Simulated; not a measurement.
A frame of ab initio MD of a melt of Si31O62 on 4H silicon carbide (0001) on one leg of its quench (2574 K at the leg's start), 840 fs into this leg, kinetic temperature 2210 K, at a set volume with crystal atoms held. The leg lasts 0.8 ps and starts with fresh velocities, so the frame isn't in equilibrium. It is a model cell: composition and starting density were chosen by hand.

```
C48O62Si79
1.0
    9.28230     0.00000     0.00000
    0.00000    10.71820     0.00000
    0.00000     0.00000    24.89808
C Si O
48 79 62
Direct
  0.00000   0.16663   0.01205
  0.16666   0.41667   0.01205
  0.00000   0.66662   0.01205
  0.16666   0.91667   0.01205
  0.33332   0.16663   0.01205
  0.49998   0.41667   0.01205
  0.33332   0.66662   0.01205
  0.49998   0.91667   0.01205
  0.66665   0.16663   0.01205
  0.83331   0.41667   0.01205
  0.66665   0.66662   0.01205
  0.83331   0.91667   0.01205
  0.00000   0.00000   0.11350
  0.16666   0.25004   0.11350
  0.00000   0.49999   0.11350
  0.16666   0.75003   0.11350
  0.33332   0.00000   0.11350
  0.49998   0.25004   0.11350
  0.33332   0.49999   0.11350
  0.49998   0.75003   0.11350
  0.66665   0.00000   0.11350
  0.83331   0.25004   0.11350
  0.66665   0.49999   0.11350
  0.83331   0.75003   0.11350
  0.16666   0.08332   0.21548
  0.00000   0.33336   0.21548
  0.16666   0.58331   0.21548
  0.00000   0.83335   0.21548
  0.49998   0.08332   0.21548
  0.33332   0.33336   0.21548
  0.49998   0.58331   0.21548
  0.33332   0.83335   0.21548
  0.83331   0.08332   0.21548
  0.66665   0.33336   0.21548
  0.83331   0.58331   0.21548
  0.66665   0.83335   0.21548
  0.00000   0.00000   0.31689
  0.16666   0.25004   0.31689
  0.00000   0.49999   0.31689
  0.16666   0.75003   0.31689
  0.33332   0.00000   0.31689
  0.49998   0.25004   0.31689
  0.33332   0.49999   0.31689
  0.49998   0.75003   0.31689
  0.66665   0.00000   0.31689
  0.83331   0.25004   0.31689
  0.66665   0.49999   0.31689
  0.83331   0.75003   0.31689
  0.00000   0.00000   0.03723
  0.16666   0.25004   0.03723
  0.00000   0.49999   0.03723
  0.16666   0.75003   0.03723
  0.33332   0.00000   0.03723
  0.49998   0.25004   0.03723
  0.33332   0.49999   0.03723
  0.49998   0.75003   0.03723
  0.66665   0.00000   0.03723
  0.83331   0.25004   0.03723
  0.66665   0.49999   0.03723
  0.83331   0.75003   0.03723
  0.16666   0.08332   0.13897
  0.00000   0.33336   0.13897
  0.16666   0.58331   0.13897
  0.00000   0.83335   0.13897
  0.49998   0.08332   0.13897
  0.33332   0.33336   0.13897
  0.49998   0.58331   0.13897
  0.33332   0.83335   0.13897
  0.83331   0.08332   0.13897
  0.66665   0.33336   0.13897
  0.83331   0.58331   0.13897
  0.66665   0.83335   0.13897
  0.00000   0.00000   0.24066
  0.16666   0.25004   0.24066
  0.00000   0.49999   0.24066
  0.16666   0.75003   0.24066
  0.33332   0.00000   0.24066
  0.49998   0.25004   0.24066
  0.33332   0.49999   0.24066
  0.49998   0.75003   0.24066
  0.66665   0.00000   0.24066
  0.83331   0.25004   0.24066
  0.66665   0.49999   0.24066
  0.83331   0.75003   0.24066
  0.00000   0.16663   0.34240
  0.16666   0.41667   0.34240
  0.00000   0.66662   0.34240
  0.16666   0.91667   0.34240
  0.33332   0.16663   0.34240
  0.49998   0.41667   0.34240
  0.33332   0.66662   0.34240
  0.49998   0.91667   0.34240
  0.66665   0.16663   0.34240
  0.83331   0.41667   0.34240
  0.66665   0.66662   0.34240
  0.83331   0.91667   0.34240
  0.15985   0.32332   0.63480
  0.81808   0.06652   0.52203
  0.58231   0.60625   0.65496
  0.62285   0.31991   0.64368
  0.92920   0.76629   0.76666
  0.28658   0.13919   0.47704
  0.12978   0.37982   0.93857
  0.64428   0.05623   0.61807
  0.51961   0.95061   0.47126
  0.23504   0.47032   0.74604
  0.14993   0.85214   0.62774
  0.54174   0.11561   0.83203
  0.75616   0.28072   0.76158
  0.17088   0.57015   0.42541
  0.82375   0.35302   0.53443
  0.49804   0.63387   0.74486
  0.06186   0.08996   0.92825
  0.46414   0.83065   0.57503
  0.01641   0.02708   0.42960
  0.15606   0.96759   0.74034
  0.21472   0.41052   0.83590
  0.11673   0.42938   0.52293
  0.66636   0.79212   0.93878
  0.70586   0.61565   0.83844
  0.21908   0.13936   0.83509
  0.67142   0.47190   0.44024
  0.09599   0.11921   0.65867
  0.61654   0.90089   0.73607
  0.80770   0.42680   0.93503
  0.96100   0.62014   0.65554
  0.71900   0.14391   0.93655
  0.25778   0.06248   0.77833
  0.83414   0.66512   0.80416
  0.32272   0.67546   0.40829
  0.86802   0.93969   0.40588
  0.52594   0.46148   0.64828
  0.05948   0.87035   0.78011
  0.81377   0.08129   0.59934
  0.87699   0.08671   0.91882
  0.38981   0.16505   0.86904
  0.03086   0.07072   0.71606
  0.17723   0.22830   0.93828
  0.33300   0.15943   0.41022
  0.49918   0.67247   0.59888
  0.12241   0.49203   0.79089
  0.00022   0.23784   0.63147
  0.10661   0.04583   0.86493
  0.03113   0.75181   0.63252
  0.39537   0.04325   0.50975
  0.14860   0.94129   0.40212
  0.67686   0.62018   0.41491
  0.46080   0.81375   0.50870
  0.74970   0.32660   0.59554
  0.47744   0.79294   0.73184
  0.12588   0.93246   0.94701
  0.70862   0.42101   0.49950
  0.99118   0.99332   0.49987
  0.19634   0.52379   0.48823
  0.23197   0.45632   0.89245
  0.82660   0.43364   0.41240
  0.97829   0.69280   0.71743
  0.98260   0.39999   0.91385
  0.60693   0.98901   0.67548
  0.46253   0.93124   0.41426
  0.32373   0.59111   0.72861
  0.81315   0.87625   0.95422
  0.26455   0.19023   0.65009
  0.55601   0.38146   0.40461
  0.17334   0.39411   0.57878
  0.23948   0.89291   0.69099
  0.63464   0.07338   0.88806
  0.54707   0.95233   0.59195
  0.74747   0.53599   0.89554
  0.60804   0.21014   0.78670
  0.13780   0.26881   0.84687
  0.35877   0.44836   0.79952
  0.20252   0.40452   0.69237
  0.00455   0.63618   0.40973
  0.09508   0.00619   0.61553
  0.66789   0.01475   0.49655
  0.50940   0.88880   0.95917
  0.28260   0.85213   0.58511
  0.77905   0.84339   0.74162
  0.20515   0.25035   0.50682
  0.74522   0.29413   0.91132
  0.85411   0.21898   0.50446
  0.55828   0.00769   0.77677
  0.94312   0.44622   0.50999
  0.56864   0.56616   0.80094
  0.77507   0.64246   0.63993
  0.67678   0.73710   0.88206
  0.67887   0.26960   0.69746
  0.57590   0.19051   0.60877
```

Computed with PBE, scalar-relativistic without spin-orbit coupling (plane waves to 420 eV, PAW). Sampling: the zone centre alone; Fermi-Dirac width 0.1 eV; no spin polarisation. One k-point is coarse where levels lie close to the Fermi energy, as here: forces can move by some tenths of an eV/Å on a denser mesh.

Problem. Predict the force on each atom.

Solution. 
```tsv
atom	Fx	Fy	Fz
C1	0.21	-0.81	1.20
C2	-0.66	0.06	-0.15
C3	-0.11	0.05	2.00
C4	-1.21	0.66	-1.62
C5	0.07	0.00	2.55
C6	0.24	0.08	2.08
C7	0.08	0.28	2.05
C8	0.47	-0.38	2.66
C9	0.58	-1.15	-1.06
C10	-0.86	0.90	-0.41
C11	-0.07	2.47	-0.92
C12	-0.94	-1.20	-0.28
C13	-0.31	-0.21	0.40
C14	0.14	0.01	0.66
C15	-0.06	-0.02	0.52
C16	0.08	0.45	0.56
C17	0.07	-0.02	0.18
C18	-0.01	-0.18	0.52
C19	-0.13	-0.02	0.65
C20	-0.12	0.05	0.72
C21	-0.01	-0.07	0.22
C22	-0.09	0.15	0.29
C23	0.00	0.14	0.48
C24	0.09	0.08	0.65
C25	0.09	-0.06	0.14
C26	0.02	-0.17	0.31
C27	0.04	-0.04	0.31
C28	-0.04	-0.14	0.28
C29	0.02	-0.10	0.20
C30	0.01	-0.11	0.39
C31	-0.03	-0.02	0.25
C32	0.07	-0.04	0.36
C33	-0.12	-0.01	0.28
C34	-0.03	-0.17	0.29
C35	0.00	-0.01	0.20
C36	-0.01	-0.06	0.48
C37	-0.09	-0.05	-1.75
C38	0.12	-0.10	1.46
C39	-0.24	-0.31	-0.44
C40	-0.05	0.05	0.50
C41	0.30	-0.12	0.28
C42	-0.50	-0.16	0.44
C43	0.49	-0.14	0.53
C44	0.21	0.15	1.74
C45	-0.21	-0.55	1.47
C46	0.09	0.02	1.46
C47	-0.22	0.16	-0.87
C48	-0.23	0.10	1.76
Si49	0.42	0.72	-0.78
Si50	-0.08	-0.53	-1.11
Si51	0.22	0.78	-1.17
Si52	-0.15	-0.99	-2.26
Si53	-0.30	0.57	-1.76
Si54	-0.36	0.59	-2.47
Si55	0.49	0.14	-2.16
Si56	-0.38	-1.38	0.03
Si57	0.10	0.78	0.67
Si58	0.65	-0.53	-0.99
Si59	-0.82	-0.05	-1.49
Si60	0.46	-1.15	-0.38
Si61	-0.11	0.24	-0.37
Si62	0.08	-0.06	-0.34
Si63	0.04	-0.10	-0.37
Si64	-0.09	-0.17	-0.27
Si65	0.09	0.00	-0.25
Si66	-0.18	0.03	-0.41
Si67	0.00	0.07	-0.35
Si68	0.08	-0.39	-0.31
Si69	0.05	0.01	-0.27
Si70	0.10	0.10	-0.33
Si71	0.02	0.08	-0.26
Si72	0.00	-0.20	-0.44
Si73	0.03	0.13	0.12
Si74	-0.11	0.10	-0.67
Si75	-0.10	0.00	-0.02
Si76	-0.15	0.10	-0.23
Si77	-0.02	0.01	-0.15
Si78	0.09	-0.06	-0.35
Si79	0.24	0.05	-0.34
Si80	0.06	0.02	-0.70
Si81	-0.05	0.14	-0.66
Si82	-0.04	-0.07	-0.64
Si83	0.00	0.13	0.04
Si84	0.05	-0.05	-0.62
Si85	0.13	-0.92	0.15
Si86	-0.04	1.77	0.70
Si87	-0.05	-0.79	0.13
Si88	0.27	-0.33	-5.46
Si89	0.06	-0.44	0.34
Si90	1.23	-0.43	-0.79
Si91	-0.10	0.33	-0.88
Si92	-1.13	0.67	0.64
Si93	-0.16	0.31	-1.03
Si94	-0.15	1.07	1.81
Si95	0.27	-2.23	1.92
Si96	1.10	0.70	-0.90
Si97	0.37	-2.11	3.45
Si98	3.51	1.72	2.42
Si99	2.28	1.09	-2.13
Si100	-0.43	1.06	-4.72
Si101	-2.69	2.48	0.17
Si102	0.98	1.04	-1.20
Si103	4.86	-0.25	1.70
Si104	0.43	-0.39	3.30
Si105	-1.76	-1.69	7.23
Si106	4.39	2.14	0.64
Si107	3.20	5.78	1.22
Si108	-0.01	-1.41	0.07
Si109	-1.92	-0.76	-0.73
Si110	0.20	0.58	-1.83
Si111	-2.58	-2.55	3.04
Si112	-2.08	1.47	-2.22
Si113	-1.05	-1.13	0.64
Si114	-2.93	-3.49	-0.20
Si115	-1.97	-1.45	0.70
Si116	-0.86	-0.68	0.99
Si117	0.30	-1.22	-3.40
Si118	-2.11	-3.84	-1.06
Si119	-0.86	0.32	4.45
Si120	-0.76	0.12	3.91
Si121	2.12	-2.02	1.15
Si122	1.86	0.55	-2.39
Si123	0.08	-0.88	-2.32
Si124	-1.08	1.87	-2.37
Si125	1.84	-2.38	-1.15
Si126	-2.88	1.31	1.37
Si127	1.51	2.95	-1.64
O128	-0.53	0.18	0.06
O129	2.41	0.62	-0.41
O130	-2.36	-2.26	1.17
O131	-0.16	0.43	1.26
O132	1.62	-3.64	-0.61
O133	-0.67	-0.63	-0.11
O134	-0.92	-2.43	-4.51
O135	2.20	0.41	0.90
O136	-0.34	-1.63	-4.31
O137	1.36	-0.28	0.08
O138	-0.80	-1.62	-0.17
O139	-0.47	0.30	1.83
O140	0.58	2.60	1.30
O141	-5.05	-0.12	1.66
O142	2.71	1.60	1.30
O143	0.37	0.86	0.84
O144	-0.12	-0.38	-2.39
O145	-0.68	1.38	-2.97
O146	-0.23	0.45	6.25
O147	-1.58	0.73	-0.90
O148	2.45	2.15	-1.30
O149	2.53	3.27	-2.03
O150	2.47	-0.80	1.66
O151	0.50	1.98	3.43
O152	-5.34	2.13	-1.48
O153	-2.51	1.84	-1.69
O154	1.77	2.68	-2.03
O155	0.52	1.58	5.89
O156	1.06	-1.77	-3.29
O157	1.22	-3.49	-1.96
O158	-5.11	1.64	-0.41
O159	1.72	-0.85	3.81
O160	1.29	-0.60	-4.85
O161	2.55	2.53	-0.41
O162	-0.49	0.05	0.38
O163	-2.87	1.63	-0.17
O164	-1.06	1.29	1.64
O165	1.11	1.35	2.42
O166	-1.93	0.07	-0.22
O167	-1.54	-0.04	-1.65
O168	-0.68	-1.80	-3.06
O169	-0.07	-0.88	-1.26
O170	1.13	2.38	1.49
O171	0.58	2.08	-3.63
O172	-0.98	-4.06	-0.52
O173	-1.72	-2.26	-3.84
O174	2.62	0.57	0.32
O175	-0.31	-2.43	0.16
O176	0.52	-0.33	-1.09
O177	1.67	-1.37	-4.25
O178	1.14	-1.47	0.43
O179	0.00	0.35	0.92
O180	-0.36	0.57	-1.00
O181	-1.55	-0.81	1.31
O182	-0.44	-2.40	0.69
O183	-0.43	-0.65	3.36
O184	4.70	0.07	1.88
O185	1.38	1.96	0.02
O186	-0.95	-1.34	0.90
O187	-1.34	0.50	-2.97
O188	1.66	0.30	3.35
O189	-3.04	1.28	1.15
```
(forces in eV/Å)
